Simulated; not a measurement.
Output of an unnamed-code run (abridged):

```
WARN basis.ecutwfc = 420 eV, the default
Pseudopotentials: kind: paw
Pseudopotential: Sn, paw, valence charge 14
Pseudopotential: O, paw, valence charge 6
Crystal: 8 atoms, lattice volume = 152.022 Å³
Basis set: ecut = 420 eV, 2971 PW (Γ), exchange–correlation on 48×48×180 points (8 copies of the dense FFT grid, shifted against one another)
Bands: 48, of which v1, the nominal top of the filled ones, is band 40 counted from 1 (39 counted from 0)
Symmetry: 4 space group operations
Space group: Cmc21 (ITA 36), of the structure as read, at distance tolerance 5.3e-5 Å
k-points: 14 of 32
PAW frozen core: Sn, regenerated for the run's functional, and the local potential with it
PAW frozen core: O, regenerated for the run's functional, and the local potential with it
Initial density: superposition of atomic densities (chi_scale 0.1, normalization cell, long waves kept (reshape's long-wave potential 0.41 eV rms))
Initial wavefunctions: pseudopotential atomic-orbital guess
Eigensolver: davidson
Functional: x = pbesol(κ = 0.804, μ = 0.12345679012345678), c = pbesol(β = 0.046)
SCF iter   1: F=—  HF=-26043.441194 eV  |F-HF|=—  |Δ(HF+E_count)|=         —  Δρ=5.49e-2  dr2=6.52e0  ethr=3.10e-3  ⟨swp⟩=4.9  Hψ=2281  notcnv=0  defer=76
all-band conjugate gradients solve this SCF's bands
preconditioner: auto → Resta (q_TF=auto, 2.451 Å⁻¹)
SCF iter   2: F=—  HF=-26042.215219 eV  |F-HF|=—  |Δ(HF+E_count)|=    1.23e0  Δρ=2.73e-2  dr2=1.25e0  ethr=3.10e-3  ⟨swp⟩=3.2  Hψ=1575  notcnv=0  defer=79
SCF iter   3: F=—  HF=-26042.016326 eV  |F-HF|=—  |Δ(HF+E_count)|=   1.99e-1  Δρ=1.37e-2  dr2=2.70e-1  ethr=1.56e-3  ⟨swp⟩=2.0  Hψ=960  notcnv=0  defer=77
SCF iter   4: F=—  HF=-26041.980141 eV  |F-HF|=—  |Δ(HF+E_count)|=   3.62e-2  Δρ=3.85e-3  dr2=2.24e-2  ethr=3.37e-4  ⟨swp⟩=3.4  Hψ=1337  notcnv=0  defer=84
SCF iter   5: F=—  HF=-26041.980016 eV  |F-HF|=—  |Δ(HF+E_count)|=   1.25e-4  Δρ=6.53e-4  dr2=7.14e-4  ethr=2.80e-5  ⟨swp⟩=2.8  Hψ=1146  notcnv=0  defer=84
SCF iter   6: F=—  HF=-26041.980428 eV  |F-HF|=—  |Δ(HF+E_count)|=   4.12e-4  Δρ=5.64e-4  dr2=4.37e-4  ethr=8.92e-7  ⟨swp⟩=2.8  Hψ=1270  notcnv=0  defer=84
SCF iter   7: F=—  HF=-26041.980420 eV  |F-HF|=—  |Δ(HF+E_count)|=   8.34e-6  Δρ=3.39e-4  dr2=1.55e-4  ethr=5.46e-7  ⟨swp⟩=2.0  Hψ=931  notcnv=0  defer=84
SCF iter   8: F=—  HF=-26041.980406 eV  |F-HF|=—  |Δ(HF+E_count)|=   1.36e-5  Δρ=7.58e-5  dr2=8.12e-6  ethr=1.94e-7  ⟨swp⟩=2.0  Hψ=783  notcnv=0  defer=40
SCF iter   9: F=—  HF=-26041.980338 eV  |F-HF|=—  |Δ(HF+E_count)|=   6.83e-5  Δρ=1.29e-5  dr2=2.69e-7  ethr=1.01e-8  ⟨swp⟩=2.0  Hψ=835  notcnv=0  defer=37
SCF iter  10: F=-26041.980338 eV  HF=-26041.980338 eV  |F-HF|=4.23e-9  |Δ(HF+E_count)|=   1.99e-7  Δρ=1.93e-6  dr2=6.49e-9  ethr=1.25e-10  ⟨swp⟩=12.7  Hψ=3634  notcnv=0
SCF 1 converged in 10 iterations: F = -26041.980338 eV  dr2 = 6.49e-9
SCF converged after 10 iterations
Free energy (F): -26041.980338 eV
Harris-Foulkes:  -26041.980338 eV  (|F-HF|=4.23e-9)
Internal energy: -26041.980338 eV  (E = F + TS)
E sigma→0 (E₀):  -26041.980338 eV
Fermi energy:    7.872492 eV
--- Per-component energies (eV) ---
  E_band       = -453.532205
  E_kinetic    = 1335.340161
  E_local      = -6445.164893  (includes V_loc(G=0)·N_el)
  E_nonlocal   = 798.401136
  E_hartree    = 2999.271471
  E_xc         = -779.806817
  E_vxc        = -681.643922  (∫ρ·V_xc dr)
  E_paw        = -17806.174039  (= ΣΔE_a)
  E_vpaw       = -1459.014011  (= ΣTr[D̂ρ^β])
  E_aug_tail   = 0.004036  (compensation charges beyond the density's cutoff)
  E_ewald      = -6145.131904
  E_core_change = 1.280510  (= ΣΔE_core)
  E_smearing   = -0.000000  (= −TS)
  E_closure    = 0.000000  (closes the sum)
  Σ components = -26041.980338   (vs F -26041.980338, Δ=0.00e0)
--- Forces (eV/Å), atoms counted from 1 ---
  atom   1  Sn     0.00000000     0.06192044    -0.36744407
  atom   2  Sn     0.00000000    -0.06192044    -0.36744407
  atom   3  Sn     0.00000000    -0.06615004     0.37928297
  atom   4  Sn     0.00000000     0.06615004     0.37928297
  atom   5  O      0.00000000    -0.07227305    -0.13437738
  atom   6  O      0.00000000     0.07227305    -0.13437738
  atom   7  O      0.00000000     0.09030581     0.12253878
  atom   8  O      0.00000000    -0.09030581     0.12253878
  max |Σ_I F_I| component: 6.00e-7 eV/Å
--- Stress (GPa, compression-positive) ---
       -3.766864       0.000000       0.000000
        0.000000      -3.728235       0.000000
        0.000000       0.000000      -3.413198
  P = ⅓ Tr σ = -3.6361 GPa (-36.361 kbar)
  The stress holds the Pulay correction. Without it, at fixed plane waves, as pw.x and ABINIT print it: P = -3.8357 GPa
--- Band table (eV; the first three rows and the last of 14) ---
  k-point 0: bands = ["-13.0271", "-13.0234", "-12.8644", "-12.8639", "-12.8401", "-12.8396", "-12.7836", "-12.7822", "-12.7640", "-12.7624", "-12.7418", "-12.7391", "-12.7127", "-12.7080", "-12.6915", "-12.6858", "-12.6598", "-12.6529", "-12.6244", [...]
  k-point 1: bands = ["-13.0252", "-13.0252", "-12.8642", "-12.8642", "-12.8399", "-12.8399", "-12.7830", "-12.7830", "-12.7632", "-12.7632", "-12.7405", "-12.7405", "-12.7104", "-12.7104", "-12.6889", "-12.6889", "-12.6561", "-12.6561", "-12.6217", [...]
  k-point 2: bands = ["-13.0433", "-13.0411", "-12.8742", "-12.8737", "-12.8160", "-12.8139", "-12.7885", "-12.7873", "-12.7696", "-12.7672", "-12.7434", "-12.7403", "-12.7176", "-12.7123", "-12.6946", "-12.6875", "-12.6631", "-12.6609", "-12.6266", [...]
  k-point 13: bands = ["-13.1118", "-13.1118", "-13.0919", "-13.0919", "-12.7669", "-12.7669", "-12.7646", "-12.7646", "-12.7502", "-12.7502", "-12.7212", "-12.7212", "-12.6936", "-12.6936", "-12.6838", "-12.6838", "-12.6501", "-12.6501", [...]
```

The structure:

```
CELL_PARAMETERS angstrom
      2.25090    -2.77840     0.00000
      2.25090     2.77840     0.00000
      0.00000     0.00000    12.15414
ATOMIC_POSITIONS crystal
  Sn 0.97221 0.02779 0.99983
  Sn 0.02779 0.97221 0.49983
  Sn 0.62356 0.37644 0.77072
  Sn 0.37644 0.62356 0.27072
  O  0.59271 0.40729 0.94945
  O  0.40729 0.59271 0.44945
  O  0.00475 0.99525 0.82154
  O  0.99525 0.00475 0.32154
```

Task: What input produced this log?

Result: Other spellings and defaults could give the same log, and not every line can be read from it. The input that was run (DFT, PBEsol, plane waves, PAW files made with PBE):

Unnamed-code input:
```yaml
# SnO
crystal:
  lattice:
    - [2.250903, -2.778397, 0.000000]
    - [2.250903, 2.778397, 0.000000]
    - [0.000000, 0.000000, 12.154142]
  atoms:
    - { symbol: Sn, position_ang: [2.250903, -2.623974, 12.152076] }
    - { symbol: Sn, position_ang: [2.250903, 2.623974, 6.075005] }
    - { symbol: Sn, position_ang: [2.250903, -0.686597, 9.367440] }
    - { symbol: Sn, position_ang: [2.250903, 0.686597, 3.290369] }
    - { symbol: O, position_ang: [2.250903, -0.515170, 11.539750] }
    - { symbol: O, position_ang: [2.250903, 0.515170, 5.462679] }
    - { symbol: O, position_ang: [2.250903, 2.752002, 9.985114] }
    - { symbol: O, position_ang: [2.250903, -2.752002, 3.908043] }
kpoints:
  mp_grid: { grid: [4, 4, 2] }
hamiltonian:
  xc: pbesol
  pseudopotentials: { paw: { folder: ./paw }, kind: paw }
scf:
  occupations: { method: fixed }
output:
  forces: true
  eigenvalues: true
  stress: true
```

The starting cell comes from a database of computed structures (which also holds hypothetical and non-ambient phases and stackings), without a prior relaxation at this level. Its lattice was rescaled by a random factor within 2.5 % of one. With a pressure of about -4 GPa the cell is away from its equilibrium volume at this level. The unnamed code's pressure includes its estimate of the finite-basis (Pulay) stress.

The unnamed code is a program for electronic structure.
